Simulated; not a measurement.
Base system: ZrN in the rock salt structure (space group Fm-3m, No. 225; a = 4.595 Å; relaxed with 0.1 eV smearing). Axes: x, y, z lie along the cube axes.

Computed with PBE, PAW, 420 eV (no SOC).

It is then changed as follows: the cell is compressed by 2.21 % along z with no lateral relaxation, atoms relaxed at fixed cell.

Question: Predict the stress tensor and what it implies for the stiffness.

Answer: Stress of the strained cell less that of the base (GPa, compression positive):
```
    2.5     0.0     0.0
    0.0     2.5     0.0
    0.0     0.0    13.4
```

Then −Δσ_ii/ε with ε = -0.0221 gives secant stiffness values (nonlinear terms included at this strain): C33 ≈ 604 GPa, C13 ≈ 115 GPa and C23 ≈ 115 GPa.

As a check, the harmonic strain energy −½ V₀ Δσ:ε is 11 meV/atom; the computed energy rise is 11 meV/atom.

Whether these cells are dynamically stable was not tested. All final runs are without spin polarisation.
